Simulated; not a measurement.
Amorphous Si24O47Cl2, 73 atoms at 2.21 g/cm³, one PBE-relaxed geometry, zone centre. Methods: PBE, scalar-relativistic without spin-orbit coupling; r2SCAN, scalar-relativistic without spin-orbit coupling; HSE06, scalar-relativistic without spin-orbit coupling. Plane waves to 420 eV (r2SCAN 500 eV); exact exchange is cut at the cell's faces. At PBE the levels at the filled edge of the gap are localised (band-tail or defect states). All rungs ran without spin polarisation.

It comes from a melt-quench run on a machine-learned potential (CHGNet), relaxed afterwards by DFT. Oxygen atoms (not chlorine) were pushed apart under 1.9 Å during the dynamics, to hinder bonds among them. The hot cell started wider than the set density and was brought back towards it in steps. It is the lowest in DFT energy of 2 quenches. It is a model cell: composition and starting density were chosen by hand, and all elements were melted together. No dispersion term was used. Its density started from a set value of 2.21 and ended at 2.21 g/cm³. Cooling (nominally 400 K/ps over its main leg) ran many orders faster than in experiment, which tends to leave more defects and strain. Values belong to this one cell and scatter from quench to quench. The volume was free in the relaxation, at fixed shape. Stress components on the final sampling reach 1.7 GPa.

The relaxation ran on the zone centre alone. At PBE the level gap is 5.12 eV on a 2×2×2 Γ-centred mesh, and the spacing at the zone centre alone 5.13 eV.

### Question
What zone-centre spacing does r2SCAN give, roughly?

### Answer
5.80 eV (+0.67 eV against PBE).

### Question
What zone-centre spacing does HSE06 give, roughly?

### Answer
6.72 eV (+1.59 eV against PBE).

The highest filled and the lowest empty state spread over these numbers of atoms (participation numbers): PBE: 3.8 and 67.9; r2SCAN: 3.6 and 67.4; HSE06: 3.1 and 66.9.
